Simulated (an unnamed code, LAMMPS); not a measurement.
Liquid Si, 1000 atoms, one frame of classical dynamics at 1800 K, cell scaled from the potential's lattice parameter to the PBE one and held. Cell 26.58 × 26.58 × 26.58 Å, Si1000, 1000 atoms. Prepared with modified Tersoff potential of Kumagai et al. (Si.tersoff.mod) run with LAMMPS: 30 ps at 1800 K at fixed volume, last frame. The 60 atoms nearest one atom, with forces from PBE, support functions at accuracy medium on the grid of 420 eV (unnamed code) on the whole cell:

```tsv
x (Å)	y	z	Fx (eV/Å)	Fy	Fz
0.000	0.000	0.000	0.67	-1.12	0.37
-0.739	0.459	-2.163	0.58	-0.84	-1.07
-0.500	1.108	2.036	-0.13	0.10	0.39
-1.587	-1.779	0.867	0.25	-0.50	-0.28
1.573	-2.043	-0.099	-0.60	1.45	-2.22
2.743	0.606	-0.319	0.09	-0.15	-0.19
2.286	0.466	2.079	1.01	-0.11	-0.94
-2.118	-1.780	-1.772	0.55	0.73	-0.33
-0.759	3.415	1.109	-0.43	0.22	0.25
-2.023	2.356	-2.108	0.40	-0.70	0.38
2.083	3.347	0.497	-0.84	-0.69	-0.40
1.008	-0.186	3.841	-0.55	-0.02	0.94
1.210	1.517	-3.539	-0.03	0.03	-0.09
1.361	2.365	3.108	-1.24	-0.73	0.53
-3.575	-0.918	1.909	-0.24	0.59	0.64
2.461	-2.987	1.709	1.18	-0.85	0.73
1.576	3.383	-2.034	0.27	-0.56	0.63
-3.219	2.687	0.991	0.64	-0.91	-0.74
-0.775	4.110	-1.334	0.60	0.53	1.12
1.086	-2.466	3.505	0.35	-0.35	0.08
3.624	-1.796	-1.865	-0.05	-0.31	-0.36
-0.444	-3.897	2.160	-0.44	0.15	-0.77
-1.696	-0.296	4.151	-0.53	0.65	-1.09
1.548	-2.491	-3.426	0.20	-0.75	0.90
-2.797	-3.591	-0.402	-0.61	0.02	1.43
-4.342	-1.252	-1.090	-0.35	-0.26	-1.18
-2.006	-0.468	-4.349	-0.36	0.22	0.91
-4.143	2.183	-1.215	-0.79	-0.85	1.09
4.138	0.979	-2.510	-0.28	-0.17	0.36
4.304	-1.377	2.051	0.28	0.23	-0.05
-4.019	0.390	-2.914	-0.20	-0.10	-0.06
5.024	-0.515	-0.272	-1.89	-1.59	0.31
-2.010	-2.673	3.917	1.07	-0.46	0.48
-1.770	-4.718	-2.110	0.46	-0.83	-0.97
1.534	4.533	2.688	0.37	1.69	-0.75
-2.260	-3.066	-3.967	0.41	-0.14	0.08
1.386	-5.267	0.839	0.77	0.25	-0.11
-4.547	1.710	2.751	1.34	0.24	0.33
3.031	-4.611	-1.433	-0.31	0.39	0.52
-0.400	0.983	5.650	-0.26	1.19	-0.74
-5.682	-0.626	0.709	0.43	-0.12	0.35
-2.549	3.213	-4.099	-0.93	0.72	-1.26
0.922	-5.153	-2.674	0.09	0.75	0.50
4.140	3.552	-2.215	-0.21	0.35	0.35
-2.016	4.510	3.235	0.50	0.50	-0.42
-0.023	-3.008	-5.111	-0.59	0.06	-0.99
4.729	0.654	3.544	-1.05	-0.36	-0.01
-4.125	-2.955	3.129	-1.26	-0.14	-1.03
-0.057	2.719	-5.339	0.01	-0.08	-0.52
3.344	2.536	4.328	0.88	-0.53	-0.06
5.020	-3.363	-0.226	-1.88	0.56	-0.02
0.986	4.529	-3.902	-0.76	0.69	-0.88
3.442	1.443	-4.845	-1.31	-1.67	0.75
3.803	4.864	0.075	0.61	0.34	-0.23
-2.126	-5.781	1.058	-0.27	0.13	-0.10
-3.256	1.982	4.980	0.00	-0.73	-0.61
4.350	3.982	2.252	-0.46	0.32	0.41
-4.828	-4.000	0.873	1.19	0.45	0.94
-0.413	-6.326	-0.587	0.44	0.68	-0.30
-3.960	4.718	1.669	-0.18	1.09	0.58
```
